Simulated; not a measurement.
Functionals compared on O on the 1x1 (110) surface of bcc Mo, one in a 2x2 cell, started at the site 'hollow Mo-Mo-Mo', in the program (plane waves, PAW). The structure was relaxed with PBE; the other rows are single points on it, each with its references at the same level. Cutoff 420 eV (500 eV for r2SCAN).

Model: 17-atom slab, 6.5 Å thick at the start under the adsorbate (thin: gaps and levels are the slab's own), 6x6x1 mesh, Fermi-Dirac 0.1 eV, dipole correction, 8 atoms held, the rest relaxed; held to the start's symmetry, so lower structures may exist; no spin, no spin-orbit, no U, no dispersion correction. At the end it is bonded to 3 Mo. In PBE it is, or lies within 0.03 eV of, the lowest of the starts that converged. These notes are the PBE run's. Adsorption energies are against ½ O2(g). A negative adsorption energy means that the adsorbate is more stable on the surface than in its reference.

```tsv
functional	adsorption energy (eV)	work function of the top face (eV)	change of the work function (eV)	rough cost of the single point
PBE	-4.18	4.64	0.05	–
RPBE	-3.92	4.48	0.04	roughly 70 core-seconds
r2SCAN	[?]	[?]	[?]	around 2.4 core-minutes (rough)
```

What belongs in the gaps?


- r2SCAN, adsorption energy (eV): -4.46
- r2SCAN, work function of the top face (eV): 4.67
- r2SCAN, change of the work function (eV): 0.03

The program is a code for electronic structure.
